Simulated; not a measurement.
Step 1 of the relaxation of Ba on the Zr site + O vacancy in monoclinic ZrO2, charge 0: positions (Å) and forces (eV/Å). Calculation: PBE, PAW (plane waves to 420 eV). 2×2×2 shifted k-points, no spin polarisation. The relaxation began from host sites, with small random moves.

```
95
Lattice="10.3787 0.0000 -0.0063 0.0000 10.4835 0.0000 -1.8006 0.0000 10.6059" Properties=species:S:1:pos:R:3:forces:R:3 pbc="T T T"
Ba     1.1834     0.2223     1.1017    0.2211    2.9335    2.9697
Zr     0.7700     2.3375     3.7794    2.9001    1.4982    2.1482
Zr     3.5030     2.8716     1.5913   -0.2899   -1.1112   -1.5575
Zr     3.0536     5.0118     4.1807   -0.0610    0.3033    0.2285
O     -0.4827     0.9034     4.4836    1.1916    0.8553   -0.7337
O      1.4671     3.8982     5.1787   -0.4193   -0.8236   -0.4351
O      1.9169     3.9424     2.5747   -0.8785    0.1019   -0.2198
O      2.3843     1.3098     2.7314   -0.0949    1.8494    3.6483
O      2.8784     1.3486     0.1588    2.7751    2.2364   -2.2397
O      4.2695     3.5303     3.4348    0.4187    0.2575    0.5457
O      4.7237     4.3370     0.7939    0.1118    0.1782   -0.0320
Zr     0.3480     0.2286     6.4097   -0.3163   -0.3045    1.3148
Zr    -0.0526     2.4082     9.0810   -0.5614   -0.9965    0.5168
Zr     2.6033     2.8442     6.8366    0.1129    0.2646    0.5070
Zr     2.1474     5.0205     9.4934   -0.0342   -0.1223    0.2635
O     -1.2966     0.9396     9.7691   -1.9829    1.7073   -3.6070
O     -0.8776     1.7140     7.1674    0.2379   -0.1417   -0.7135
O      0.5183     3.9117    10.5127    0.2795    0.2404    0.0005
O      1.0034     3.9654     7.8206    0.2359    0.0637   -0.0081
O      1.4753     1.2662     8.0837    0.2052    0.1115   -0.5767
O      1.9348     1.3424     5.4302   -0.5819    0.0201   -0.4424
O      3.3745     3.5359     8.7482   -0.1489    0.0355   -0.0911
O      3.8178     4.3288     6.1036   -0.0231    0.0214   -0.1317
Zr     1.2453     5.4726     1.1211    0.9010    0.7324   -0.1366
Zr     0.7851     7.6357     3.7699    0.6040    0.3639   -0.5720
Zr     3.4904     8.0883     1.5311   -0.6330    0.7354    0.1034
Zr     2.9888    10.2424     4.1951    0.8372   -0.3033   -1.0141
O     -0.4267     6.1611     4.5060   -0.4501   -0.7233    0.1101
O      0.0306     6.9511     1.8584   -0.2414   -0.1092   -0.1013
O      1.4587     9.1311     5.1765   -0.2386    0.2580    0.2948
O      1.8671     9.1794     2.5467    2.1039   -2.9477    2.8917
O      2.3697     6.5225     2.7807    0.1940   -0.5848    0.0354
O      2.8224     6.5800     0.1265    0.0674   -0.0873    0.0583
O      4.2622     8.7775     3.4371    0.1495    0.0625    0.2149
O      4.7130     9.5791     0.7968    0.2367   -0.0009    0.0766
Zr     0.3379     5.4724     6.4240    0.0753    0.2518    0.0597
Zr    -0.0997     7.6321     9.0661   -0.1892    0.6917    0.3631
Zr     2.5950     8.0844     6.8343    0.0522    0.1689    0.3567
Zr     2.1421    10.2616     9.4914   -0.7986    0.0162    0.6429
O     -1.3205     6.1499     9.8077   -0.2145   -0.1075    0.0839
O     -0.8783     6.9433     7.1569   -0.0514   -0.0161   -0.1617
O      0.5227     9.1499    10.4306    2.0630   -2.0918   -1.1180
O      1.0030     9.2079     7.8228    0.0954    0.1019   -0.5027
O      1.4767     6.5115     8.0755    0.1246   -0.0514   -0.0366
O      1.9341     6.5864     5.4265   -0.0651   -0.1240    0.0682
O      3.3599     8.7676     8.7472    0.2150   -0.1950   -0.1584
O      3.8188     9.5806     6.0990   -0.2414   -0.0897   -0.0891
Zr     6.4383     0.2306     1.1043   -0.6955   -0.3375   -0.2019
Zr     5.9821     2.3827     3.7635   -0.4419   -0.4194    0.2409
Zr     8.7162     2.8967     1.5563   -3.0644    1.0164   -1.6854
Zr     8.2368     5.0038     4.1806   -0.4145    1.2662    0.7618
O      4.7671     0.9171     4.5028   -0.1450   -0.0184    0.0164
O      5.2052     1.7090     1.8598    0.7456   -0.1303    0.2383
O      6.6584     3.8940     5.1629    0.0452    0.0836   -0.1645
O      7.0948     3.9697     2.5118    0.8733   -0.5415   -0.3134
O      7.6118     1.2677     2.8147    0.4170    0.6571   -0.9585
O      8.0270     1.3492     0.0662    0.4406    0.5884    1.3545
O      9.4420     3.5399     3.3826    1.2957   -1.4924   -0.6071
O      9.9471     4.3633     0.7585   -0.9935   -1.8236    0.9648
Zr     5.5237     0.2244     6.4110    0.1164    0.0461   -0.1705
Zr     5.0799     2.3826     9.0623   -0.2338    0.0300   -0.1830
Zr     7.7935     2.8556     6.8341    0.0587   -0.3289    0.5697
Zr     7.3385     5.0187     9.4809    0.2711    0.0998   -0.6880
O      3.8555     0.9034     9.8079    0.5751    0.2254    0.0216
O      4.3140     1.7141     7.1637   -0.1320   -0.0053   -0.1123
O      5.7442     3.9011    10.4690    0.4464   -0.1296    0.7011
O      6.2012     3.9739     7.8253   -0.0551    0.0108   -0.0801
O      6.6576     1.2719     8.0773   -0.2029    0.2922   -0.4057
O      7.1235     1.3502     5.4300   -0.0074   -0.0302   -0.0618
O      8.5480     3.5285     8.7410   -0.1566    0.3278    0.0637
O      9.0015     4.3327     6.0992    0.0881    0.0415   -0.4763
Zr     6.4366     5.4714     1.1170   -0.5580    0.4780   -0.4519
Zr     5.9757     7.6324     3.7541   -0.2000    0.3315    0.0607
Zr     8.6793     8.0870     1.5329    0.7173    0.7760   -0.6149
Zr     8.2453    10.2536     4.1851   -1.1596   -1.2328    0.2063
O      4.7672     6.1532     4.5113   -0.0976   -0.1365   -0.0662
O      5.2106     6.9572     1.8459    0.2253   -0.1939    0.0906
O      6.6515     9.1381     5.1773    0.0362    0.0351   -0.0983
O      7.0947     9.2139     2.5151    0.0371    0.0865    0.0165
O      7.5690     6.5130     2.7842   -0.0611   -0.3346    0.0309
O      8.0119     6.5860     0.1329    0.0475   -0.1442   -0.0472
O      9.4241     8.7239     3.4507   -0.1021    0.4899    0.1340
O      9.9221     9.5876     0.7327   -6.6769   -3.9185   -0.9892
Zr     5.5361     5.4746     6.4193   -0.0580    0.1030   -0.0134
Zr     5.0873     7.6335     9.0580   -0.3054    0.2548    0.1690
Zr     7.7899     8.1002     6.8332    0.1373   -0.0007    0.3319
Zr     7.2901    10.2743     9.4539    1.5899   -0.4563    0.4245
O      3.8589     6.1604     9.8116    0.0284   -0.0968   -0.0128
O      4.3154     6.9597     7.1554    0.0448   -0.1249   -0.0876
O      5.7430     9.1408    10.4691   -0.3629   -0.0418    0.0035
O      6.2096     9.2115     7.8217   -0.2397   -0.0528   -0.1635
O      6.6639     6.5229     8.0731    0.0591   -0.1167    0.0358
O      7.1200     6.5928     5.4220    0.0403   -0.2468   -0.0558
O      8.5540     8.7821     8.7440   -0.0977   -0.1952   -0.3662
O      9.0055     9.5798     6.0975    0.2320    0.1798   -0.1847
```

The cell's energy here lies 6.19 eV above the relaxed end, reached after 9 steps.
